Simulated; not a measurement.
Step 4 of the relaxation of O on the S site in monolayer 1H MoS2, charge 0: positions (Å) and forces (eV/Å). Level of theory: PBE, PAW (plane waves to 420 eV). 3×3×1 Γ-centred k-points, no spin polarisation. The relaxation began from host sites, with small random moves.

```
48
Lattice="12.7386 0.0000 0.0000 -6.3693 11.0320 0.0000 0.0000 0.0000 20.0000" Properties=species:S:1:pos:R:3:forces:R:3 pbc="T T T"
Mo     0.0762     1.8034     9.9727   -0.2651    0.0406    0.0753
O      1.5948     0.9190    11.0679   -0.0135    0.0425   -0.0737
S      1.5932     0.9174     8.3216   -0.0108    0.0237   -0.1291
Mo    -1.5887     4.5974    10.0187   -0.0360   -0.0545   -0.0018
S      0.0192     3.6320    11.5658    0.0632    0.0104   -0.0192
S     -0.0059     3.6645     8.4489    0.0132    0.0277   -0.0164
Mo    -3.1927     7.3796    10.0202   -0.0098   -0.0864   -0.0121
S     -1.5968     6.4454    11.5782    0.0250    0.0130    0.0040
S     -1.6043     6.4424     8.4552    0.0140    0.0039    0.0296
Mo    -4.7780    10.1907     9.9741    0.0275   -0.0067    0.0525
S     -3.2166     9.2485    11.5744    0.0036    0.0105   -0.0811
S     -3.2027     9.2110     8.4434    0.0148   -0.0600    0.0331
Mo     3.1115     1.8055     9.9703    0.2138    0.0089    0.0926
S      4.7168     0.9337    11.5693   -0.0161   -0.0277   -0.0635
S      4.7589     0.9371     8.4468    0.0345    0.0176   -0.0023
Mo     1.5928     4.5841    10.0066   -0.0272    0.0485    0.0053
S      3.1649     3.6304    11.5676   -0.0695    0.0254   -0.0403
S      3.1885     3.6647     8.4457   -0.0064    0.0442   -0.0043
Mo    -0.0090     7.3638    10.0103    0.0660   -0.0321    0.0021
S      1.5893     6.4345    11.5622    0.0060   -0.0265    0.0556
S      1.5897     6.4354     8.4521    0.0051    0.0259   -0.0134
Mo    -1.6088    10.1281    10.0067   -0.0052    0.0330    0.0371
S     -0.0090     9.2066    11.5685   -0.0189    0.0153    0.0074
S     -0.0078     9.2073     8.4490    0.0255   -0.0145    0.0037
Mo     6.3525     1.8465    10.0195    0.0436    0.0590   -0.0175
S      7.9584     0.9307    11.5775    0.0069   -0.0173    0.0252
S      7.9604     0.9382     8.4565    0.0014   -0.0038    0.0337
Mo     4.7690     4.5966    10.0184    0.0617   -0.0444   -0.0130
S      6.3623     3.6841    11.5794   -0.0104   -0.0036    0.0302
S      6.3643     3.6837     8.4582    0.0177    0.0196    0.0164
Mo     3.1884     7.3617    10.0109   -0.0462    0.0024    0.0029
S      4.7786     6.4448    11.5775   -0.0322    0.0049    0.0132
S      4.7857     6.4427     8.4560   -0.0196   -0.0042    0.0227
Mo     1.5898    10.1280    10.0117    0.0129   -0.0570    0.0038
S      3.1884     9.2053    11.5688    0.0219    0.0076    0.0137
S      3.1891     9.2065     8.4514   -0.0247   -0.0211   -0.0093
Mo     9.5665     1.8470    10.0217   -0.0361    0.0506   -0.0160
S     11.2045     0.9312    11.5674    0.0241   -0.0191   -0.0262
S     11.1612     0.9358     8.4536   -0.0081    0.0123   -0.0352
Mo     7.9603     4.6069    10.0198   -0.0012   -0.0021   -0.0274
S      9.5568     3.6854    11.5813    0.0178   -0.0128    0.0239
S      9.5558     3.6830     8.4591   -0.0161    0.0173    0.0124
Mo     6.3755     7.3773    10.0204    0.0182   -0.0595   -0.0075
S      7.9614     6.4517    11.5811   -0.0045    0.0041    0.0264
S      7.9613     6.4522     8.4592   -0.0058   -0.0412    0.0118
Mo     4.7918    10.1232    10.0090   -0.0068    0.0770    0.0324
S      6.4023     9.2459    11.5755   -0.0217    0.0077   -0.0790
S      6.3860     9.2090     8.4450   -0.0264   -0.0590    0.0203
```

The cell's energy here lies 0.013 eV above the relaxed end, reached after 6 steps.
